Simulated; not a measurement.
Base system: CdI2 in the CdI2 type structure (space group P-3m1, No. 164; a = 4.242 Å, c = 6.825 Å; layered, stacked along the Cartesian z axis). Axes: x lies along a and z along c of the hexagonal cell.

(Cell as relaxed with PBE-D3(BJ).)

Levels (PAW, earlier PAW set): PBE-D3(BJ) (420 eV, spin-orbit coupling left out); PBEsol-D3(BJ) (420 eV, spin-orbit coupling left out).

Each level relaxes its own structure.

```
base                 PBE-D3(BJ)  PBEsol-D3(BJ)
-------------------  ----------  -------------
volume per atom        35.46 Å³       32.62 Å³
lattice parameter a     4.242 Å        4.153 Å
band gap                2.30 eV        2.17 eV
```

The change: the cell is stretched by 2.33 % along z with no lateral relaxation; the atoms relax in the strained cell.

| quantity | PBE-D3(BJ) | PBEsol-D3(BJ) |
|---|---|---|
| energy relative to the base (free energy F) | +1.2 meV/atom | (withheld) |
| gap character | indirect, k = (0, 0.111, -0.200) in the run's primitive reciprocal basis → k = (0, 0.444, 0.400) in the run's primitive reciprocal basis | (withheld) |
| band gap | 2.30 eV | (withheld) |
| pressure (mean of the normal stresses, compression positive) | -0.26 GPa | (withheld) |
| shift of the gap caused by the change | 0.00 eV | (withheld) |

Problem. What does PBEsol-D3(BJ) give?

Solution. 
- energy relative to the base (free energy F), PBEsol-D3(BJ): +1.7 meV/atom
- gap character, PBEsol-D3(BJ): indirect, k = (0, 0.111, 0.200) in the run's primitive reciprocal basis → k = (0, 0.444, -0.400) in the run's primitive reciprocal basis
- band gap, PBEsol-D3(BJ): 2.18 eV
- pressure (mean of the normal stresses, compression positive), PBEsol-D3(BJ): -0.41 GPa
- shift of the gap caused by the change, PBEsol-D3(BJ): +0.01 eV

PBE-D3(BJ)'s energy relative to the base lies 0.5 meV/atom below PBEsol-D3(BJ)'s; they disagree on the gap character; PBE-D3(BJ)'s band gap lies 0.12 eV above PBEsol-D3(BJ)'s; PBE-D3(BJ)'s pressure lies 0.15 GPa above PBEsol-D3(BJ)'s. Neither level is exact; PBEsol-D3(BJ) is the comparison here, not a measurement.

Spin-orbit coupling, missing from the scalar runs, can matter with I. Semilocal Kohn–Sham gaps tend to fall short of experiment. Stability against distortions was not tested.
